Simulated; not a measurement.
Cell and atoms of amorphous Si28O39 on polar orthorhombic HfO2 (001): Atoms 1 to 112 are the crystal's; the lateral cell is the crystal's, and c was relaxed.

```yaml
crystal:
  lattice:
    - [10.58774, 0.00000, 0.00000]
    - [0.00000, 10.13816, 0.00000]
    - [0.00000, 0.00000, 22.42197]
  atoms:
    - { symbol: Hf, position: [0.26354, 0.35319, 0.06771] }
    - { symbol: Hf, position: [0.00710, 0.12213, 0.06840] }
    - { symbol: Hf, position: [0.26058, 0.86059, 0.06801] }
    - { symbol: Hf, position: [0.00018, 0.63264, 0.06646] }
    - { symbol: Hf, position: [0.75699, 0.34842, 0.06652] }
    - { symbol: Hf, position: [0.50075, 0.12508, 0.06755] }
    - { symbol: Hf, position: [0.76164, 0.86256, 0.07396] }
    - { symbol: Hf, position: [0.49736, 0.62489, 0.06687] }
    - { symbol: Hf, position: [0.47215, 0.36214, 0.18239] }
    - { symbol: Hf, position: [0.22413, 0.12814, 0.18521] }
    - { symbol: Hf, position: [0.47357, 0.86143, 0.17861] }
    - { symbol: Hf, position: [0.22359, 0.62746, 0.17989] }
    - { symbol: Hf, position: [0.97721, 0.35884, 0.18014] }
    - { symbol: Hf, position: [0.72014, 0.13043, 0.18428] }
    - { symbol: Hf, position: [0.97459, 0.86415, 0.17950] }
    - { symbol: Hf, position: [0.72323, 0.62397, 0.18101] }
    - { symbol: Hf, position: [0.26070, 0.36857, 0.29632] }
    - { symbol: Hf, position: [0.00692, 0.12705, 0.29787] }
    - { symbol: Hf, position: [0.26711, 0.86416, 0.29437] }
    - { symbol: Hf, position: [0.00768, 0.62922, 0.29015] }
    - { symbol: Hf, position: [0.76652, 0.36769, 0.29857] }
    - { symbol: Hf, position: [0.51131, 0.12513, 0.29758] }
    - { symbol: Hf, position: [0.75872, 0.86228, 0.29264] }
    - { symbol: Hf, position: [0.51025, 0.63271, 0.29578] }
    - { symbol: Hf, position: [0.49037, 0.35417, 0.40899] }
    - { symbol: Hf, position: [0.23568, 0.13503, 0.40765] }
    - { symbol: Hf, position: [0.48442, 0.86231, 0.41116] }
    - { symbol: Hf, position: [0.22073, 0.62789, 0.40789] }
    - { symbol: Hf, position: [0.99974, 0.36995, 0.41258] }
    - { symbol: Hf, position: [0.74048, 0.12964, 0.41258] }
    - { symbol: Hf, position: [0.97948, 0.86092, 0.40012] }
    - { symbol: Hf, position: [0.73563, 0.62809, 0.41002] }
    - { symbol: O, position: [0.12119, 0.24943, 0.00892] }
    - { symbol: O, position: [0.35292, 0.19932, 0.00963] }
    - { symbol: O, position: [0.10771, 0.74189, 0.00514] }
    - { symbol: O, position: [0.34318, 0.70830, 0.01480] }
    - { symbol: O, position: [0.62231, 0.24434, 0.00619] }
    - { symbol: O, position: [0.85350, 0.18945, 0.01271] }
    - { symbol: O, position: [0.60427, 0.74068, 0.00275] }
    - { symbol: O, position: [0.84264, 0.71660, 0.01899] }
    - { symbol: O, position: [0.41854, 0.45378, 0.04880] }
    - { symbol: O, position: [0.17247, 0.01531, 0.02458] }
    - { symbol: O, position: [0.42330, 0.95116, 0.05537] }
    - { symbol: O, position: [0.16660, 0.51688, 0.03380] }
    - { symbol: O, position: [0.90125, 0.45727, 0.01343] }
    - { symbol: O, position: [0.67076, 0.01676, 0.03488] }
    - { symbol: O, position: [0.92917, 0.94707, 0.06026] }
    - { symbol: O, position: [0.66903, 0.52154, 0.03892] }
    - { symbol: O, position: [0.12405, 0.26097, 0.12476] }
    - { symbol: O, position: [0.37268, 0.21931, 0.12582] }
    - { symbol: O, position: [0.11918, 0.76055, 0.12046] }
    - { symbol: O, position: [0.37045, 0.71987, 0.12588] }
    - { symbol: O, position: [0.62206, 0.26459, 0.12294] }
    - { symbol: O, position: [0.87461, 0.22406, 0.12398] }
    - { symbol: O, position: [0.62211, 0.75974, 0.12299] }
    - { symbol: O, position: [0.87386, 0.72009, 0.12795] }
    - { symbol: O, position: [0.30149, 0.45240, 0.15505] }
    - { symbol: O, position: [0.05928, 0.03419, 0.15290] }
    - { symbol: O, position: [0.29674, 0.95219, 0.15639] }
    - { symbol: O, position: [0.05648, 0.52465, 0.14396] }
    - { symbol: O, position: [0.81084, 0.45929, 0.14236] }
    - { symbol: O, position: [0.55780, 0.03263, 0.15151] }
    - { symbol: O, position: [0.79831, 0.95463, 0.15936] }
    - { symbol: O, position: [0.55619, 0.52933, 0.15321] }
    - { symbol: O, position: [0.10452, 0.26469, 0.24094] }
    - { symbol: O, position: [0.35477, 0.22870, 0.24118] }
    - { symbol: O, position: [0.10780, 0.76451, 0.23533] }
    - { symbol: O, position: [0.35927, 0.72408, 0.23836] }
    - { symbol: O, position: [0.60374, 0.26253, 0.23942] }
    - { symbol: O, position: [0.85679, 0.22658, 0.24101] }
    - { symbol: O, position: [0.60661, 0.76415, 0.23644] }
    - { symbol: O, position: [0.85598, 0.72657, 0.23786] }
    - { symbol: O, position: [0.42687, 0.46115, 0.26703] }
    - { symbol: O, position: [0.17655, 0.03351, 0.26868] }
    - { symbol: O, position: [0.42989, 0.96169, 0.26137] }
    - { symbol: O, position: [0.17559, 0.53022, 0.26029] }
    - { symbol: O, position: [0.92346, 0.46494, 0.25680] }
    - { symbol: O, position: [0.67566, 0.03242, 0.26498] }
    - { symbol: O, position: [0.93228, 0.95855, 0.26393] }
    - { symbol: O, position: [0.67667, 0.52870, 0.26437] }
    - { symbol: O, position: [0.13071, 0.26861, 0.35557] }
    - { symbol: O, position: [0.38072, 0.23179, 0.35377] }
    - { symbol: O, position: [0.12823, 0.76666, 0.35068] }
    - { symbol: O, position: [0.37680, 0.72923, 0.35213] }
    - { symbol: O, position: [0.63017, 0.26859, 0.35474] }
    - { symbol: O, position: [0.88642, 0.22924, 0.35796] }
    - { symbol: O, position: [0.62795, 0.76560, 0.34955] }
    - { symbol: O, position: [0.87937, 0.72448, 0.34963] }
    - { symbol: O, position: [0.31764, 0.46398, 0.38294] }
    - { symbol: O, position: [0.06763, 0.03690, 0.38452] }
    - { symbol: O, position: [0.32594, 0.97219, 0.37220] }
    - { symbol: O, position: [0.06911, 0.52703, 0.36625] }
    - { symbol: O, position: [0.83066, 0.46900, 0.37326] }
    - { symbol: O, position: [0.57590, 0.03260, 0.37951] }
    - { symbol: O, position: [0.82373, 0.97329, 0.36938] }
    - { symbol: O, position: [0.56944, 0.52769, 0.38182] }
    - { symbol: O, position: [0.15175, 0.28912, 0.47359] }
    - { symbol: O, position: [0.38488, 0.19958, 0.46709] }
    - { symbol: O, position: [0.25363, 0.75554, 0.55715] }
    - { symbol: O, position: [0.37202, 0.70090, 0.46205] }
    - { symbol: O, position: [0.62162, 0.29516, 0.47224] }
    - { symbol: O, position: [0.86145, 0.28992, 0.47041] }
    - { symbol: O, position: [0.62686, 0.77613, 0.46036] }
    - { symbol: O, position: [0.85768, 0.77723, 0.46125] }
    - { symbol: O, position: [0.49289, 0.70236, 0.57021] }
    - { symbol: O, position: [0.24578, 0.99727, 0.48430] }
    - { symbol: O, position: [0.48241, 0.96228, 0.49325] }
    - { symbol: O, position: [0.32452, 0.49908, 0.53038] }
    - { symbol: O, position: [0.10798, 0.52423, 0.47651] }
    - { symbol: O, position: [0.75547, 0.01218, 0.48461] }
    - { symbol: O, position: [0.10460, 0.79969, 0.46557] }
    - { symbol: O, position: [0.74322, 0.52341, 0.48623] }
    - { symbol: Si, position: [0.17519, 0.86898, 0.52104] }
    - { symbol: Si, position: [0.25327, 0.31467, 0.76964] }
    - { symbol: Si, position: [0.72192, 0.12753, 0.98560] }
    - { symbol: Si, position: [0.11927, 0.12431, 0.85278] }
    - { symbol: Si, position: [0.36777, 0.65987, 0.53344] }
    - { symbol: Si, position: [0.74439, 0.36899, 0.50527] }
    - { symbol: Si, position: [0.87461, 0.46193, 0.93972] }
    - { symbol: Si, position: [0.38006, 0.07047, 0.51155] }
    - { symbol: Si, position: [0.21691, 0.03397, 0.61786] }
    - { symbol: Si, position: [0.66563, 0.56631, 0.71113] }
    - { symbol: Si, position: [0.21787, 0.63382, 0.98785] }
    - { symbol: Si, position: [0.37812, 0.55876, 0.75407] }
    - { symbol: Si, position: [0.09379, 0.30398, 0.64977] }
    - { symbol: Si, position: [0.46193, 0.09020, 0.77478] }
    - { symbol: Si, position: [0.68745, 0.04838, 0.84937] }
    - { symbol: Si, position: [0.23057, 0.64985, 0.85388] }
    - { symbol: Si, position: [0.29697, 0.85569, 0.72507] }
    - { symbol: Si, position: [0.79172, 0.81833, 0.77181] }
    - { symbol: Si, position: [0.18331, 0.41815, 0.52017] }
    - { symbol: Si, position: [0.74133, 0.85426, 0.49604] }
    - { symbol: Si, position: [0.71884, 0.63864, 0.99174] }
    - { symbol: Si, position: [0.78790, 0.30914, 0.64572] }
    - { symbol: Si, position: [0.61334, 0.77050, 0.60674] }
    - { symbol: Si, position: [0.05833, 0.45404, 0.83827] }
    - { symbol: Si, position: [0.07337, 0.85116, 0.81031] }
    - { symbol: Si, position: [0.22068, 0.14005, 0.98119] }
    - { symbol: Si, position: [0.87599, 0.26692, 0.85074] }
    - { symbol: Si, position: [0.67587, 0.01849, 0.68116] }
    - { symbol: O, position: [0.11330, 0.95398, 0.57493] }
    - { symbol: O, position: [0.00347, 0.21055, 0.88224] }
    - { symbol: O, position: [0.13749, 0.38163, 0.58743] }
    - { symbol: O, position: [0.78230, 0.16103, 0.81927] }
    - { symbol: O, position: [0.19388, 0.37600, 0.83587] }
    - { symbol: O, position: [0.74721, 0.34848, 0.57696] }
    - { symbol: O, position: [0.24306, 0.58625, 0.92112] }
    - { symbol: O, position: [0.73941, 0.66896, 0.75724] }
    - { symbol: O, position: [0.59177, 0.91663, 0.63807] }
    - { symbol: O, position: [0.35098, 0.70597, 0.71549] }
    - { symbol: O, position: [0.39194, 0.23332, 0.76589] }
    - { symbol: O, position: [0.80388, 0.33491, 0.90862] }
    - { symbol: O, position: [0.73088, 0.42260, 0.69169] }
    - { symbol: O, position: [0.65552, 0.65259, 0.65013] }
    - { symbol: O, position: [0.22000, 0.11107, 0.91035] }
    - { symbol: O, position: [0.74475, 0.15205, 0.65329] }
    - { symbol: O, position: [0.71825, 0.05754, 0.92154] }
    - { symbol: O, position: [0.00753, 0.48949, 0.90673] }
    - { symbol: O, position: [0.71713, 0.89902, 0.82600] }
    - { symbol: O, position: [0.53107, 0.53233, 0.74123] }
    - { symbol: O, position: [0.53936, 0.08664, 0.83924] }
    - { symbol: O, position: [0.73450, 0.80379, 0.56391] }
    - { symbol: O, position: [0.93476, 0.79045, 0.79460] }
    - { symbol: O, position: [0.03927, 0.99125, 0.84022] }
    - { symbol: O, position: [0.57400, 0.08401, 0.72550] }
    - { symbol: O, position: [0.28811, 0.93315, 0.66135] }
    - { symbol: O, position: [0.17513, 0.16683, 0.78877] }
    - { symbol: O, position: [0.77959, 0.92077, 0.71437] }
    - { symbol: O, position: [0.33718, 0.10014, 0.57952] }
    - { symbol: O, position: [0.36606, 0.62785, 0.82325] }
    - { symbol: O, position: [0.13297, 0.14915, 0.64584] }
    - { symbol: O, position: [0.10859, 0.59482, 0.81284] }
    - { symbol: O, position: [0.15072, 0.85212, 0.74801] }
    - { symbol: O, position: [0.37971, 0.95337, 0.76933] }
    - { symbol: O, position: [0.76672, 0.57819, 0.92905] }
    - { symbol: O, position: [0.16557, 0.35648, 0.70923] }
    - { symbol: O, position: [0.17523, 0.79870, 0.86176] }
    - { symbol: O, position: [0.94114, 0.31672, 0.65313] }
    - { symbol: O, position: [0.93403, 0.38323, 0.80630] }
```

Level of theory: PBE, scalar-relativistic without spin-orbit coupling (plane waves to 420 eV, PAW).

The film was packed at random, melted and quenched on the CHGNet potential while the crystal's atoms were held, annealed with the faces free, and all was then relaxed with DFT. O atoms were pushed apart under 1.9 Å during the dynamics, to hinder bonds among them. The hot cell started wider than the set density and was brought back towards it in steps. It is the lowest in DFT energy of 8 quenches. It is a model cell: composition and starting density were chosen by hand. No dispersion term was used.

Bonds are counted up to Hf-Hf 3.34 Å, Hf-O 2.64 Å, Hf-Si 2.89 Å, O-O 1.58 Å, O-Si 1.92 Å, Si-Si 2.60 Å. Two cations that share two anions don't count as bonded, nor two that share one unless they lie closer than Hf-Hf 3.25 Å, Hf-Si 2.81 Å, Si-Si 2.38 Å.

Q: Which bonds join crystal and film, and how many per nm² of interface (two interfaces a cell)?

A: O-Si: 33 (15.4 per nm²).

Q: Give the coordination and bond lengths of the film's atoms.

A: 
* **Mean coordination of O**: 2.00 (39 with 2)
* **Mean coordination of Si by anions**: 3.96 (1 with 3, 27 with 4)
* **Mean O-Si bond**: 1.645 Å (spread 0.032 Å)
* **Bond angle at O**: mean 138.7°, spread 16.1°
* **Bond angle at Si**: mean 109.1°, spread 8.2°

Q: How many Si atoms have 0, 1, 2, 3 and 4 or more oxygen neighbours?

A: 3: 1, 4: 27.
